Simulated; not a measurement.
Structure of amorphous alumina (Al$_{32}$O$_{48}$) (periodic cell): The frame is taken from the quench, at a set temperature of 300 K (mean kinetic temperature of the stretch 332 K), run with the CHGNet potential and a short-range wall. O atoms were pushed apart under 1.9 Å during the dynamics, to hinder bonds among them. The volume is set by the preparation, not predicted. It is a model cell: composition and starting density were chosen by hand, and all elements were melted together. The stretch lasted under a few ps.

```
CELL_PARAMETERS angstrom
      9.90220     0.00000     0.00000
      0.00000     9.90220     0.00000
      0.00000     0.00000     9.90220
ATOMIC_POSITIONS crystal
  Al 0.11499 0.22797 0.73954
  Al 0.21305 0.77543 0.50022
  Al 0.43819 0.94965 0.03006
  Al 0.75346 0.21112 0.71566
  Al 0.26088 0.62278 0.14284
  Al 0.79763 0.80601 0.45138
  Al 0.81017 0.92010 0.85742
  Al 0.88245 0.30067 0.49152
  Al 0.68133 0.23486 0.23489
  Al 0.50336 0.75950 0.33158
  Al 0.96127 0.11845 0.21560
  Al 0.11025 0.01648 0.96101
  Al 0.13500 0.34969 0.32730
  Al 0.06741 0.52370 0.84224
  Al 0.97379 0.67668 0.30374
  Al 0.55296 0.76695 0.77326
  Al 0.60022 0.69144 0.06739
  Al 0.45491 0.52710 0.55981
  Al 0.56149 0.98251 0.55528
  Al 0.30198 0.97134 0.74380
  Al 0.66940 0.47418 0.77588
  Al 0.75633 0.90963 0.16409
  Al 0.20144 0.91032 0.24993
  Al 0.02168 0.81507 0.70332
  Al 0.00653 0.02963 0.50505
  Al 0.79290 0.48075 0.06292
  Al 0.70664 0.53064 0.35398
  Al 0.66944 0.19651 0.95922
  Al 0.06143 0.44345 0.09879
  Al 0.38715 0.12365 0.30071
  Al 0.11544 0.53330 0.57672
  Al 0.34964 0.22895 0.54240
  O  0.00010 0.91851 0.84632
  O  0.26368 0.23071 0.38261
  O  0.02468 0.63686 0.71888
  O  0.27766 0.95779 0.91762
  O  0.17278 0.56258 0.98612
  O  0.42856 0.66019 0.15396
  O  0.82982 0.63587 0.42817
  O  0.75424 0.35559 0.36041
  O  0.78126 0.83925 0.01157
  O  0.45478 0.90708 0.68244
  O  0.93670 0.15213 0.38891
  O  0.92195 0.88364 0.56829
  O  0.78925 0.08343 0.18321
  O  0.55085 0.07740 0.00318
  O  0.71710 0.83190 0.73955
  O  0.79359 0.10483 0.86396
  O  0.68163 0.56611 0.17377
  O  0.79617 0.38063 0.65334
  O  0.93638 0.54308 0.18297
  O  0.07012 0.67640 0.47152
  O  0.55525 0.59144 0.41680
  O  0.34154 0.00646 0.18183
  O  0.71208 0.58069 0.92910
  O  0.53863 0.58623 0.70649
  O  0.73370 0.30432 0.07966
  O  0.03433 0.40280 0.46463
  O  0.67958 0.09708 0.59899
  O  0.14007 0.40982 0.72542
  O  0.63397 0.30406 0.82655
  O  0.29503 0.60896 0.54980
  O  0.87192 0.83210 0.28543
  O  0.59812 0.83583 0.19428
  O  0.21449 0.46236 0.21343
  O  0.12644 0.75221 0.20522
  O  0.18243 0.86334 0.66011
  O  0.11290 0.17862 0.90480
  O  0.51316 0.22799 0.24571
  O  0.04222 0.27507 0.19161
  O  0.95238 0.42956 0.95013
  O  0.98107 0.17244 0.62163
  O  0.62486 0.84718 0.46196
  O  0.43374 0.07506 0.47312
  O  0.27344 0.14006 0.68518
  O  0.45266 0.36125 0.56484
  O  0.51093 0.79680 0.94251
  O  0.08284 0.01578 0.14471
  O  0.13761 0.96344 0.41262
  O  0.33818 0.81271 0.37117
```

Level of theory: PBE, scalar-relativistic without spin-orbit coupling (plane waves to 420 eV, PAW). Sampling: the zone centre alone; Fermi-Dirac width 0.02 eV; no spin polarisation.

What static pressure (without the ions' kinetic part) does the frame have on this sampling and cutoff?

1.7 kbar

What forces act on the atoms?


```
atom     Fx     Fy     Fz
----  -----  -----  -----
Al1    0.11   0.24   0.48
Al2    2.12   0.90  -1.25
Al3   -0.09   0.27  -0.61
Al4   -0.73  -1.25  -0.20
Al5   -1.51  -0.31  -0.59
Al6    0.21   0.70   1.29
Al7   -0.18   0.84   0.99
Al8    0.13   0.35  -0.03
Al9    0.63   0.46   0.61
Al10  -0.25  -1.19  -0.09
Al11   0.43   1.24   0.32
Al12  -0.11   0.14   0.54
Al13   1.32  -1.54  -0.47
Al14   0.11  -1.02   2.78
Al15   0.80   0.20  -0.53
Al16   1.03   0.60  -0.82
Al17  -0.30  -0.22  -0.45
Al18  -0.32   2.11  -1.14
Al19  -0.52   0.55   0.50
Al20   0.09   0.16  -0.96
Al21   0.42   0.11   0.70
Al22   0.68  -0.32   0.69
Al23  -0.71  -0.20   0.99
Al24  -0.97  -0.83   0.24
Al25  -0.56   1.23  -0.30
Al26   1.22   0.07  -1.00
Al27   0.10  -0.42  -1.27
Al28  -0.85  -1.57   0.26
Al29   0.60  -0.65  -0.98
Al30   1.35   1.38   1.20
Al31  -0.04   0.06   0.28
Al32   1.07  -2.31  -0.12
O33   -0.92  -0.43   0.39
O34   -1.49   1.21   0.13
O35   -0.05   0.51  -0.26
O36    0.72  -0.55   0.93
O37   -0.14   0.09   0.22
O38    0.44   0.47   0.31
O39   -0.56  -1.29  -0.16
O40    0.28  -0.59   0.51
O41    0.26  -0.08  -0.51
O42    0.65  -1.44   0.91
O43   -0.46  -0.75   0.45
O44   -0.67   0.29  -0.36
O45   -0.74   0.16   0.46
O46    0.00  -0.12  -0.16
O47   -0.52  -0.63  -0.25
O48    0.11  -0.12  -0.69
O49   -0.29   0.18   1.48
O50    0.25  -0.48  -0.85
O51    0.20  -0.02   0.36
O52   -0.21   0.00  -1.73
O53   -1.53   0.62   0.42
O54    0.04  -1.58  -0.94
O55   -1.09  -1.36  -1.28
O56    1.07   0.97   1.04
O57    0.44   1.87   0.47
O58    0.75   0.73   0.36
O59    1.66   1.78   0.61
O60    0.04  -0.46  -1.36
O61   -0.41   0.93  -0.77
O62   -1.13  -0.65   0.83
O63   -0.47   1.04   0.37
O64   -0.58   0.29   0.45
O65   -0.89   0.50   0.86
O66    1.24  -1.45  -0.23
O67    1.34   0.04  -0.58
O68   -0.58   0.24  -0.24
O69   -0.07  -0.34   0.26
O70   -0.08   1.71  -0.58
O71   -0.52   0.62   0.11
O72    0.34   0.35   1.35
O73   -0.14  -0.20  -0.99
O74   -0.11   0.43  -0.72
O75   -0.87   1.14  -0.71
O76   -0.21  -1.15   0.43
O77   -0.71  -0.04   0.14
O78   -0.06  -1.18  -1.55
O79    0.53  -0.98  -0.25
O80   -0.17  -0.03   0.25
```
(forces in eV/Å)
